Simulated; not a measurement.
Cell and atoms of amorphous Ti38Si38 on silicon (001): Atoms 1 to 72 are the crystal's; the lateral cell is the crystal's, and c was relaxed.

```yaml
crystal:
  lattice:
    - [10.94000, 0.00000, 0.00000]
    - [0.00000, 10.94000, 0.00000]
    - [0.00000, 0.00000, 22.42102]
  atoms:
    - { symbol: Si, position: [0.13439, 0.15391, 0.00662] }
    - { symbol: Si, position: [0.37143, 0.28879, 0.91012] }
    - { symbol: Si, position: [0.13293, 0.66210, 0.98267] }
    - { symbol: Si, position: [0.40702, 0.93108, 0.99288] }
    - { symbol: Si, position: [0.78770, 0.22488, 0.96678] }
    - { symbol: Si, position: [0.89769, 0.40422, 0.98850] }
    - { symbol: Si, position: [0.62043, 0.64114, 0.01926] }
    - { symbol: Si, position: [0.86078, 0.89990, 0.99175] }
    - { symbol: Si, position: [0.99455, 0.27694, 0.06018] }
    - { symbol: Si, position: [0.25121, 0.00817, 0.05743] }
    - { symbol: Si, position: [0.99439, 0.76921, 0.04771] }
    - { symbol: Si, position: [0.26277, 0.51950, 0.04650] }
    - { symbol: Si, position: [0.53440, 0.22685, 0.05074] }
    - { symbol: Si, position: [0.71180, 0.07557, 0.04479] }
    - { symbol: Si, position: [0.48896, 0.78013, 0.07086] }
    - { symbol: Si, position: [0.76482, 0.50472, 0.05707] }
    - { symbol: Si, position: [0.13202, 0.40404, 0.11320] }
    - { symbol: Si, position: [0.37952, 0.14163, 0.11254] }
    - { symbol: Si, position: [0.11867, 0.88539, 0.11378] }
    - { symbol: Si, position: [0.36349, 0.63853, 0.11807] }
    - { symbol: Si, position: [0.62670, 0.38080, 0.11144] }
    - { symbol: Si, position: [0.86328, 0.14579, 0.11469] }
    - { symbol: Si, position: [0.63055, 0.90730, 0.11560] }
    - { symbol: Si, position: [0.87730, 0.64447, 0.11365] }
    - { symbol: Si, position: [0.99394, 0.01588, 0.17179] }
    - { symbol: Si, position: [0.25226, 0.26897, 0.17169] }
    - { symbol: Si, position: [0.00232, 0.52271, 0.17496] }
    - { symbol: Si, position: [0.24164, 0.76589, 0.17835] }
    - { symbol: Si, position: [0.49695, 0.01868, 0.17682] }
    - { symbol: Si, position: [0.74701, 0.26932, 0.17896] }
    - { symbol: Si, position: [0.50094, 0.51161, 0.17176] }
    - { symbol: Si, position: [0.74859, 0.76857, 0.17276] }
    - { symbol: Si, position: [0.12155, 0.14312, 0.23122] }
    - { symbol: Si, position: [0.37542, 0.39104, 0.23439] }
    - { symbol: Si, position: [0.12205, 0.64012, 0.23978] }
    - { symbol: Si, position: [0.37358, 0.88977, 0.23635] }
    - { symbol: Si, position: [0.62129, 0.14161, 0.23785] }
    - { symbol: Si, position: [0.87748, 0.39596, 0.23565] }
    - { symbol: Si, position: [0.62229, 0.64161, 0.23331] }
    - { symbol: Si, position: [0.87318, 0.89026, 0.23405] }
    - { symbol: Si, position: [0.00063, 0.26645, 0.29510] }
    - { symbol: Si, position: [0.24373, 0.01562, 0.29379] }
    - { symbol: Si, position: [0.99236, 0.76599, 0.29692] }
    - { symbol: Si, position: [0.24840, 0.51066, 0.29731] }
    - { symbol: Si, position: [0.49625, 0.26730, 0.29720] }
    - { symbol: Si, position: [0.74946, 0.01352, 0.29529] }
    - { symbol: Si, position: [0.49720, 0.76291, 0.29740] }
    - { symbol: Si, position: [0.74865, 0.51909, 0.29562] }
    - { symbol: Si, position: [0.12324, 0.38708, 0.35880] }
    - { symbol: Si, position: [0.36191, 0.14518, 0.35462] }
    - { symbol: Si, position: [0.11745, 0.89188, 0.35528] }
    - { symbol: Si, position: [0.37442, 0.63308, 0.35752] }
    - { symbol: Si, position: [0.62900, 0.38718, 0.35554] }
    - { symbol: Si, position: [0.87372, 0.14038, 0.35389] }
    - { symbol: Si, position: [0.62933, 0.88578, 0.35658] }
    - { symbol: Si, position: [0.87197, 0.64081, 0.35881] }
    - { symbol: Si, position: [0.99642, 0.01851, 0.41696] }
    - { symbol: Si, position: [0.24561, 0.26484, 0.42290] }
    - { symbol: Si, position: [0.99553, 0.51130, 0.41827] }
    - { symbol: Si, position: [0.22210, 0.74477, 0.41219] }
    - { symbol: Si, position: [0.49723, 0.02140, 0.40834] }
    - { symbol: Si, position: [0.74476, 0.25374, 0.41730] }
    - { symbol: Si, position: [0.50140, 0.50299, 0.41762] }
    - { symbol: Si, position: [0.75140, 0.76380, 0.42200] }
    - { symbol: Si, position: [0.11590, 0.13634, 0.48623] }
    - { symbol: Si, position: [0.38286, 0.38310, 0.48549] }
    - { symbol: Si, position: [0.12381, 0.59567, 0.49192] }
    - { symbol: Si, position: [0.36296, 0.88604, 0.46416] }
    - { symbol: Si, position: [0.60371, 0.14263, 0.47801] }
    - { symbol: Si, position: [0.87376, 0.37532, 0.47547] }
    - { symbol: Si, position: [0.60746, 0.64755, 0.48049] }
    - { symbol: Si, position: [0.85017, 0.92348, 0.47792] }
    - { symbol: Ti, position: [0.24154, 0.94386, 0.82150] }
    - { symbol: Ti, position: [0.76753, 0.08606, 0.55547] }
    - { symbol: Ti, position: [0.90281, 0.48022, 0.80413] }
    - { symbol: Ti, position: [0.45742, 0.84928, 0.88809] }
    - { symbol: Ti, position: [0.11824, 0.85318, 0.64169] }
    - { symbol: Ti, position: [0.19366, 0.91394, 0.94182] }
    - { symbol: Ti, position: [0.91510, 0.62552, 0.69088] }
    - { symbol: Ti, position: [0.85849, 0.17506, 0.86223] }
    - { symbol: Ti, position: [0.54567, 0.29490, 0.56301] }
    - { symbol: Ti, position: [0.38371, 0.68117, 0.98051] }
    - { symbol: Ti, position: [0.36350, 0.89137, 0.58073] }
    - { symbol: Ti, position: [0.24990, 0.28661, 0.70760] }
    - { symbol: Ti, position: [0.49299, 0.00266, 0.78613] }
    - { symbol: Ti, position: [0.67831, 0.76718, 0.70513] }
    - { symbol: Ti, position: [0.65744, 0.58774, 0.81950] }
    - { symbol: Ti, position: [0.42172, 0.73416, 0.77969] }
    - { symbol: Ti, position: [0.77465, 0.71760, 0.56040] }
    - { symbol: Ti, position: [0.44585, 0.39303, 0.66229] }
    - { symbol: Ti, position: [0.14532, 0.69682, 0.75700] }
    - { symbol: Ti, position: [0.24835, 0.46003, 0.57420] }
    - { symbol: Ti, position: [0.58700, 0.88532, 0.49847] }
    - { symbol: Ti, position: [0.14774, 0.17473, 0.89741] }
    - { symbol: Ti, position: [0.96964, 0.09437, 0.65447] }
    - { symbol: Ti, position: [0.37384, 0.67661, 0.65673] }
    - { symbol: Ti, position: [0.94522, 0.47645, 0.58013] }
    - { symbol: Ti, position: [0.63202, 0.87873, 0.99395] }
    - { symbol: Ti, position: [0.35878, 0.11228, 0.50295] }
    - { symbol: Ti, position: [0.14238, 0.39497, 0.97422] }
    - { symbol: Ti, position: [0.66412, 0.10780, 0.67878] }
    - { symbol: Ti, position: [0.47507, 0.39281, 0.80734] }
    - { symbol: Ti, position: [0.81582, 0.98461, 0.78384] }
    - { symbol: Ti, position: [0.66952, 0.37250, 0.72741] }
    - { symbol: Ti, position: [0.13829, 0.88062, 0.49735] }
    - { symbol: Ti, position: [0.23316, 0.43912, 0.84256] }
    - { symbol: Ti, position: [0.06575, 0.21128, 0.78200] }
    - { symbol: Ti, position: [0.68135, 0.53748, 0.63511] }
    - { symbol: Ti, position: [0.56907, 0.12725, 0.94671] }
    - { symbol: Ti, position: [0.37120, 0.65165, 0.48594] }
    - { symbol: Si, position: [0.70758, 0.36827, 0.84827] }
    - { symbol: Si, position: [0.53964, 0.56726, 0.72416] }
    - { symbol: Si, position: [0.64797, 0.17430, 0.80148] }
    - { symbol: Si, position: [0.94060, 0.91934, 0.57393] }
    - { symbol: Si, position: [0.32690, 0.23142, 0.60176] }
    - { symbol: Si, position: [0.00209, 0.70372, 0.57309] }
    - { symbol: Si, position: [0.25408, 0.72003, 0.86693] }
    - { symbol: Si, position: [0.29995, 0.88450, 0.71138] }
    - { symbol: Si, position: [0.31281, 0.51717, 0.73765] }
    - { symbol: Si, position: [0.13631, 0.59646, 0.65181] }
    - { symbol: Si, position: [0.47433, 0.52825, 0.57200] }
    - { symbol: Si, position: [0.09486, 0.45207, 0.74295] }
    - { symbol: Si, position: [0.55757, 0.74765, 0.59327] }
    - { symbol: Si, position: [0.23036, 0.71094, 0.57005] }
    - { symbol: Si, position: [0.30280, 0.19653, 0.80869] }
    - { symbol: Si, position: [0.72985, 0.91098, 0.62183] }
    - { symbol: Si, position: [0.85420, 0.72912, 0.79476] }
    - { symbol: Si, position: [0.53134, 0.05642, 0.58193] }
    - { symbol: Si, position: [0.43429, 0.58369, 0.87796] }
    - { symbol: Si, position: [0.01843, 0.99798, 0.85093] }
    - { symbol: Si, position: [0.61353, 0.67970, 0.92102] }
    - { symbol: Si, position: [0.84090, 0.20893, 0.74471] }
    - { symbol: Si, position: [0.05985, 0.57768, 0.88861] }
    - { symbol: Si, position: [0.08091, 0.31377, 0.63050] }
    - { symbol: Si, position: [0.89179, 0.39700, 0.68502] }
    - { symbol: Si, position: [0.96098, 0.22763, 0.54736] }
    - { symbol: Si, position: [0.47742, 0.21061, 0.72729] }
    - { symbol: Si, position: [0.95910, 0.07303, 0.95494] }
    - { symbol: Si, position: [0.18601, 0.05507, 0.58848] }
    - { symbol: Si, position: [0.71533, 0.48060, 0.52708] }
    - { symbol: Si, position: [0.75733, 0.29691, 0.61261] }
    - { symbol: Si, position: [0.90994, 0.85648, 0.69958] }
    - { symbol: Si, position: [0.07708, 0.97701, 0.74059] }
    - { symbol: Si, position: [0.36000, 0.06430, 0.89812] }
    - { symbol: Si, position: [0.01327, 0.35364, 0.88109] }
    - { symbol: Si, position: [0.50442, 0.91010, 0.67603] }
    - { symbol: Si, position: [0.70783, 0.97477, 0.89011] }
    - { symbol: Si, position: [0.64605, 0.82687, 0.81496] }
```

The numbers are results of PBE, scalar-relativistic without spin-orbit coupling (plane waves to 420 eV, PAW), not measurements.

The film was packed at random, melted and quenched on the CHGNet potential while the crystal's atoms were held, annealed with the faces free, and all was then relaxed with DFT. The hot cell started wider than the set density and was brought back towards it in steps. It is the lowest in DFT energy of 8 quenches. It is a model cell: composition and starting density were chosen by hand. No dispersion term was used.

Cut-offs for bonds: Si-Si 2.74 Å, Si-Ti 3.24 Å, Ti-Ti 3.86 Å.

Which bonds join crystal and film, and how many per nm² of interface (two interfaces a cell)?

Si-Ti: 73 (30.5 per nm²), Si-Si: 18 (7.5 per nm²).

Give the coordination and bond lengths of the film's atoms.


```yaml
Mean coordination of Si: 7.87 (8 with 6, 5 with 7, 10 with 8, 14 with 9, 1 with 10)
Mean coordination of Ti: 13.16 (1 with 10, 5 with 11, 4 with 12, 14 with 13, 8 with 14, 4 with 15, 1 with 16, 1 with 17)
Mean Ti-Ti bond: 3.227 Å (spread 0.293 Å, 109 counted)
Mean Si-Ti bond: 2.704 Å (spread 0.147 Å)
Mean Si-Si bond: 2.532 Å (spread 0.097 Å)
Bond angle at Si: mean 97.7°, spread 32.1°
Bond angle at Ti: mean 95.2°, spread 34.7°
```
